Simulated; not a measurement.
# (SrO)7/(LiCl)7 rock salt (110) superlattice on SrO

A (110) superlattice of 7 layers of SrO and 7 of LiCl (both in the rock salt type), in-plane lattice that of SrO; the cell holds Sr7O7Li7Cl7. Offsets are the edge of LiCl less that of SrO.

Levels used, each named beside its values: PBE (plane waves to 420 eV, PAW); HSE06 (plane waves to 420 eV, PAW). Geometries and values that name no level are of the first. Spin–orbit coupling is left out; PBE gaps are too small against experiment. Its k-point mesh 7×5×1, Fermi–Dirac width 0.01 eV. HSE06 ran on meshes of its own (6×4×6); its edges and gaps are taken over the mesh and over extra points off it, mostly where PBE has its edges.

```
Item                                                                                     Value
-----------------------------------------------------------------------  ---------------------
period                                                                                 25.92 Å
in-plane lattice vector                                                                3.674 Å
strain of bulk LiCl held on this lattice, in plane and along the normal  +0.88 %, then -0.45 %
PBE gap of the superlattice over the mesh and listed points off it                     3.35 eV
valence offset, LiCl less SrO (PBE)                                                   -0.60 eV
conduction offset, LiCl less SrO (PBE)                                                +2.23 eV
alignment (PBE)                                                            type I (straddling)
valence offset, LiCl less SrO (HSE06 edges on the PBE line-up)                        -0.49 eV
conduction offset, LiCl less SrO (HSE06 edges on the PBE line-up)                     +2.25 eV
alignment (HSE06 edges on the PBE line-up)                                 type I (straddling)
```

```
CELL_PARAMETERS angstrom
      3.67359     0.00000     0.00000
      0.00000     5.19525     0.00000
      0.00000     0.00000    25.91730
ATOMIC_POSITIONS crystal
  Sr 0.00000 0.00000 0.00673
  O  0.00000 0.50000 0.00506
  Sr 0.50000 0.50000 0.07272
  O  0.50000 0.00000 0.07330
  Sr 0.00000 0.00000 0.14573
  O  0.00000 0.50000 0.14562
  Sr 0.50000 0.50000 0.21605
  O  0.50000 0.00000 0.21605
  Sr 0.00000 0.00000 0.28637
  O  0.00000 0.50000 0.28648
  Sr 0.50000 0.50000 0.35938
  O  0.50000 0.00000 0.35880
  Sr 0.00000 0.00000 0.42537
  O  0.00000 0.50000 0.42704
  Li 0.50000 0.50000 0.48605
  Cl 0.50000 0.00000 0.51051
  Li 0.00000 0.00000 0.58219
  Cl 0.00000 0.50000 0.57431
  Li 0.50000 0.50000 0.64291
  Cl 0.50000 0.00000 0.64680
  Li 0.00000 0.00000 0.71605
  Cl 0.00000 0.50000 0.71605
  Li 0.50000 0.50000 0.78919
  Cl 0.50000 0.00000 0.78530
  Li 0.00000 0.00000 0.84991
  Cl 0.00000 0.50000 0.85779
  Li 0.50000 0.50000 0.94605
  Cl 0.50000 0.00000 0.92160
```
